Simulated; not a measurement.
Cell and atoms of amorphous Si17O34 on fcc Al (001): Atoms 1 to 40 are the crystal's; the lateral cell is the crystal's, and c was relaxed. No test for moments was run.

```yaml
crystal:
  lattice:
    - [8.08392, 0.00000, 0.00000]
    - [0.00000, 8.08392, 0.00000]
    - [0.00000, 0.00000, 21.94925]
  atoms:
    - { symbol: Al, position: [0.98895, 0.93079, 0.00136] }
    - { symbol: Al, position: [0.27762, 0.05303, 0.96949] }
    - { symbol: Al, position: [0.19139, 0.63173, 0.02199] }
    - { symbol: Al, position: [0.39972, 0.69092, 0.90942] }
    - { symbol: Al, position: [0.64203, 0.98195, 0.97659] }
    - { symbol: Al, position: [0.84290, 0.29441, 0.97358] }
    - { symbol: Al, position: [0.45200, 0.34739, 0.95515] }
    - { symbol: Al, position: [0.84989, 0.63230, 0.96173] }
    - { symbol: Al, position: [0.93226, 0.17066, 0.09194] }
    - { symbol: Al, position: [0.18895, 0.90147, 0.10389] }
    - { symbol: Al, position: [0.93053, 0.67168, 0.10537] }
    - { symbol: Al, position: [0.17295, 0.41741, 0.10902] }
    - { symbol: Al, position: [0.44255, 0.16878, 0.09704] }
    - { symbol: Al, position: [0.68573, 0.91441, 0.09717] }
    - { symbol: Al, position: [0.44660, 0.66394, 0.10212] }
    - { symbol: Al, position: [0.69299, 0.42560, 0.09934] }
    - { symbol: Al, position: [0.93648, 0.92078, 0.18816] }
    - { symbol: Al, position: [0.18712, 0.15969, 0.18420] }
    - { symbol: Al, position: [0.93428, 0.41093, 0.19102] }
    - { symbol: Al, position: [0.19424, 0.66367, 0.19466] }
    - { symbol: Al, position: [0.44258, 0.91153, 0.18764] }
    - { symbol: Al, position: [0.69649, 0.16470, 0.18298] }
    - { symbol: Al, position: [0.43739, 0.41484, 0.18659] }
    - { symbol: Al, position: [0.68412, 0.66497, 0.19063] }
    - { symbol: Al, position: [0.94208, 0.15902, 0.27393] }
    - { symbol: Al, position: [0.19902, 0.92216, 0.27983] }
    - { symbol: Al, position: [0.94299, 0.67196, 0.27207] }
    - { symbol: Al, position: [0.19619, 0.40483, 0.28223] }
    - { symbol: Al, position: [0.44901, 0.16381, 0.26371] }
    - { symbol: Al, position: [0.68835, 0.91285, 0.27644] }
    - { symbol: Al, position: [0.44215, 0.65976, 0.28133] }
    - { symbol: Al, position: [0.68262, 0.41225, 0.27434] }
    - { symbol: Al, position: [0.02037, 0.08827, 0.39365] }
    - { symbol: Al, position: [0.45582, 0.42698, 0.37297] }
    - { symbol: Al, position: [0.92973, 0.42594, 0.35796] }
    - { symbol: Al, position: [0.44017, 0.82573, 0.38618] }
    - { symbol: Al, position: [0.33229, 0.13492, 0.37425] }
    - { symbol: Al, position: [0.68559, 0.16112, 0.36472] }
    - { symbol: Al, position: [0.68271, 0.61354, 0.46134] }
    - { symbol: Al, position: [0.84440, 0.78729, 0.38063] }
    - { symbol: Si, position: [0.07887, 0.72275, 0.71529] }
    - { symbol: Si, position: [0.38975, 0.46709, 0.61171] }
    - { symbol: Si, position: [0.68651, 0.52071, 0.84006] }
    - { symbol: Si, position: [0.18664, 0.97759, 0.66721] }
    - { symbol: Si, position: [0.83537, 0.18143, 0.65654] }
    - { symbol: Si, position: [0.19409, 0.77734, 0.46035] }
    - { symbol: Si, position: [0.73177, 0.96257, 0.59270] }
    - { symbol: Si, position: [0.81015, 0.19825, 0.48923] }
    - { symbol: Si, position: [0.34404, 0.87030, 0.58537] }
    - { symbol: Si, position: [0.32051, 0.20820, 0.76706] }
    - { symbol: Si, position: [0.79373, 0.79646, 0.81023] }
    - { symbol: Si, position: [0.58101, 0.37791, 0.52490] }
    - { symbol: Si, position: [0.68758, 0.15513, 0.79417] }
    - { symbol: Si, position: [0.91203, 0.60332, 0.62873] }
    - { symbol: Si, position: [0.12519, 0.27432, 0.87014] }
    - { symbol: Si, position: [0.05767, 0.47736, 0.54564] }
    - { symbol: Si, position: [0.22522, 0.56690, 0.79324] }
    - { symbol: O, position: [0.05326, 0.72531, 0.96574] }
    - { symbol: O, position: [0.48923, 0.14985, 0.80133] }
    - { symbol: O, position: [0.85276, 0.57329, 0.41277] }
    - { symbol: O, position: [0.75613, 0.14399, 0.72568] }
    - { symbol: O, position: [0.44274, 0.89677, 0.94270] }
    - { symbol: O, position: [0.36376, 0.67268, 0.60136] }
    - { symbol: O, position: [0.63961, 0.20860, 0.95279] }
    - { symbol: O, position: [0.53127, 0.94918, 0.58179] }
    - { symbol: O, position: [0.21350, 0.39217, 0.58261] }
    - { symbol: O, position: [0.37786, 0.20609, 0.01893] }
    - { symbol: O, position: [0.02331, 0.09488, 0.65552] }
    - { symbol: O, position: [0.82599, 0.66210, 0.87119] }
    - { symbol: O, position: [0.64276, 0.80423, 0.42581] }
    - { symbol: O, position: [0.15718, 0.16118, 0.80857] }
    - { symbol: O, position: [0.54470, 0.50929, 0.89279] }
    - { symbol: O, position: [0.80982, 0.78267, 0.61574] }
    - { symbol: O, position: [0.02151, 0.87055, 0.42678] }
    - { symbol: O, position: [0.33318, 0.41208, 0.76124] }
    - { symbol: O, position: [0.33778, 0.54692, 0.96802] }
    - { symbol: O, position: [0.11299, 0.46552, 0.84561] }
    - { symbol: O, position: [0.24835, 0.89512, 0.51958] }
    - { symbol: O, position: [0.12544, 0.60170, 0.49068] }
    - { symbol: O, position: [0.96640, 0.31645, 0.51351] }
    - { symbol: O, position: [0.96894, 0.22816, 0.91132] }
    - { symbol: O, position: [0.65301, 0.65933, 0.78535] }
    - { symbol: O, position: [0.29412, 0.23183, 0.91187] }
    - { symbol: O, position: [0.74877, 0.33875, 0.82022] }
    - { symbol: O, position: [0.31988, 0.70410, 0.83552] }
    - { symbol: O, position: [0.94283, 0.81230, 0.76365] }
    - { symbol: O, position: [0.70264, 0.54695, 0.53608] }
    - { symbol: O, position: [0.31457, 0.10288, 0.70442] }
    - { symbol: O, position: [0.74287, 0.98309, 0.83150] }
    - { symbol: O, position: [0.51230, 0.47025, 0.45275] }
    - { symbol: O, position: [0.81522, 0.01813, 0.52652] }
```

The numbers are results of PBE, scalar-relativistic without spin-orbit coupling (plane waves to 420 eV, PAW), not measurements.

The film was packed at random, melted and quenched on the CHGNet potential while the crystal's atoms were held, annealed with the faces free, and all was then relaxed with DFT. O atoms were pushed apart under 1.9 Å during the dynamics, to hinder bonds among them. The hot cell started wider than the set density and was brought back towards it in steps. It is the lowest in DFT energy of 4 quenches. It is a model cell: composition and starting density were chosen by hand. No dispersion term was used.

Neighbours within Al-Al 2.66 Å, Al-Si 2.55 Å, Al-O 2.18 Å, Si-Si 2.60 Å, Si-O 2.00 Å, O-O 1.58 Å count as bonded. Two cations that share two anions don't count as bonded, nor two that share one unless they lie closer than Al-Al 2.59 Å, Al-Si 2.48 Å, Si-Si 2.38 Å.

Q: Which bonds join crystal and film, and how many per nm² of interface (two interfaces a cell)?

A: Al-O: 33 (25.2 per nm²).

Q: Give the coordination and bond lengths of the film's atoms.

A: 
The mean coordination of Si by anions is 2.76 (2 with 1, 5 with 2, 5 with 3, 5 with 4); 16 close contacts or bonds to cations besides. The mean coordination of O comes out as 2.35 (22 with 2, 12 with 3), the mean Si-O bond is 1.664 Å (spread 0.042 Å, 47 counted) and the mean Si-Si bond is 2.455 Å (spread 0.061 Å, 8 counted). The bond angle at Si is mean 108.3°, spread 9.5°. The bond angle at O is mean 125.5°, spread 22.2°.

Q: How many Si atoms have 0, 1, 2, 3 and 4 or more oxygen neighbours?

A: 1: 2, 2: 5, 3: 5, 4: 5.
